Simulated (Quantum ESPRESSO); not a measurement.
**Sensitivity of a calculation on Zr (P6_3/mmc, 2 atoms in the cell) to its settings**

```xyz
2
Lattice="3.2674 0.0000 0.0000 -1.6337 2.8297 0.0000 0.0000 0.0000 5.2172" Properties=species:S:1:pos:R:3 pbc="T T T"
Zr     0.0000     1.8864     1.3043
Zr     1.6337     0.9432     3.9129
```

Base run A: Quantum ESPRESSO with revPBE, SSSP 1.1.2 precision (PBE) pseudopotentials, self-consistent single point.

Its settings: ecutwfc = 50 Ry; ecutrho = 400 Ry; occupations = smearing; smearing = marzari-vanderbilt; degauss = 0.0073499 Ry; input_dft = revpbe; potentials = {Zr: Zr_pbe_v1.uspp.F.UPF}; K_POINTS = automatic 9 9 5 0 0 0; conv_thr = 1e-09 Ry; mixing_beta = 0.5.

The starting cell comes from a database of computed structures (which also holds hypothetical and non-ambient phases and stackings), without a prior relaxation at this level. Its lattice was rescaled by a random factor within 2.5 % of one.

ΔF is the free energy per atom less that of run A. A dash stands where there is no value to compare (another energy zero or no entropy term, no result, no spin, no clean gap, or a mesh too coarse for one). Absolute energies have different zeros for different potentials, functionals, Hubbard and dispersion terms and are not compared across them.

```tsv
run	change	ΔF (meV/atom)	pressure (GPa)	largest force (eV/Å)	k-points	valence electrons
A	base	0.00	-1.19	0.000	36	24
B	ecutwfc: 50 Ry → 70 Ry; ecutrho: 400 Ry → default; pseudopotentials: {Zr: Zr_pbe_v1.uspp.F.UPF} → {Zr: Zr.upf}; noncolin: default → true; lspinorb: default → true [revPBE, spin-orbit coupling]	–	-1.04	0.000	36	24
C	degauss: 0.0073499 Ry → 0.002205 Ry	0.95	-1.22	0.000	36	24
D	nosym: default → true	0.00	-1.19	0.000	203	24
E	1 x 2 x 1 supercell, mesh divided and rounded up; K_POINTS: automatic 9 9 5 0 0 0 → automatic 9 5 5 0 0 0	1.62	-1.26	0.003	113	48
F	nbnd: default → 44	0.00	-1.19	0.000	36	24
G	lattice scaled by 0.985	5.9	3.08	0.000	36	24
H	ecutrho: 400 Ry → 100 Ry	-1.70	-1.12	0.000	36	24
I	ecutwfc: 50 Ry → 20 Ry; ecutrho: 400 Ry → 160 Ry	53.3	-4.48	0.000	36	24
J	occupations: smearing → tetrahedra_lin; smearing: marzari-vanderbilt → default; degauss: 0.0073499 Ry → default	18.1	-1.25	0.000	36	24
K	ecutwfc: 50 Ry → 40 Ry; ecutrho: 400 Ry → 320 Ry; potentials: SSSP 1.1.2 efficiency (PBE), which has the same Zr file as run A, so only the cutoffs change [ΔF not given]	–	-1.20	0.000	36	24
```

Run D against A: The free energy is nearly the same (within 1 meV/atom) and the pressure stays at -1.19 GPa.

Run E against A: The free energy goes up by 1.6 meV/atom, the pressure moves little (-1.19 to -1.26 GPa) and the largest force moves little (0.000 to 0.003 eV/Å).
